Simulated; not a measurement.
Response to strain in KF

The parent structure is KF in the rock salt structure (space group Fm-3m, No. 225; a = 5.3068 Å). Axes: x, y, z lie along the cube axes.

Strains are applied to the cell and any free atomic positions relax.

All numbers come from PBEsol, PAW, 420 eV (no spin-orbit coupling).

Notes on the quantities. energy relative to the base: free energy F.

| variant | band gap | electron mass | volume per atom | energy relative to the base |
|---|---|---|---|---|
| base | 6.15 eV | 0.54 mₑ (at Γ) | 18.68 Å³ | 0 meV/atom |
| uniaxial strain ε_zz = −3.00 % | 6.26 eV | 0.56 mₑ along z, 0.52 mₑ across (at Γ) | 18.12 Å³ | +4.2 meV/atom |
| uniaxial strain ε_zz = −2.50 % | 6.25 eV | 0.55 mₑ along z, 0.52 mₑ across (at Γ) | 18.21 Å³ | +2.9 meV/atom |
| uniaxial strain ε_zz = −2.00 % | 6.23 eV | – | 18.31 Å³ | ? |
| uniaxial strain ε_zz = −1.00 % | 6.19 eV | 0.54 mₑ (at Γ) | 18.49 Å³ | +0.4 meV/atom |
| uniaxial strain ε_zz = −0.50 % | 6.17 eV | 0.54 mₑ (at Γ) | 18.59 Å³ | +0.1 meV/atom |
| uniaxial strain ε_zz = +1.50 % | ? | 0.54 mₑ (at Γ) | 18.96 Å³ | +0.9 meV/atom |
| uniaxial strain ε_zz = +2.00 % | 6.04 eV | 0.54 mₑ (at Γ) | 19.05 Å³ | +1.5 meV/atom |
| uniaxial strain ε_zz = +2.50 % | 6.01 eV | – | 19.15 Å³ | +2.3 meV/atom |
| uniaxial strain ε_zz = +3.00 % | ? | 0.52 mₑ along z, 0.55 mₑ across (at Γ) | 19.24 Å³ | +3.2 meV/atom |

Q: Complete the table.

A: 
- uniaxial strain ε_zz = −2.00 %, energy relative to the base: +1.8 meV/atom
- uniaxial strain ε_zz = +1.50 %, band gap: 6.07 eV
- uniaxial strain ε_zz = +3.00 %, band gap: 5.99 eV

Effective masses come from finite differences of ±0.01 Å⁻¹. Stability against distortions was not tested.
